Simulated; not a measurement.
Take V₂N (space group P-31m, No. 162; a = 4.850 Å, c = 4.490 Å; a cell from a computed database, its experimental status unchecked) as the base.

The values are results of PBEsol, PAW, 420 eV (no SOC), not measurements.

Before the change:

* **Lattice parameter a**: 485.0 pm

Modification: a hydrostatic pressure of 10 GPa.

### Question
What does the calculation give for the lattice parameter a after the change?

### Answer
The lattice parameter a decreases by 5.2 pm to 479.8 pm.

Load acts through the strain it causes; cell and atoms are relaxed under it. Whether these cells are dynamically stable was not tested. Competing high-pressure phases were not computed. Seeded moments were not kept for the base. The final runs are not spin-polarised. An odd electron count without spin: V2N.
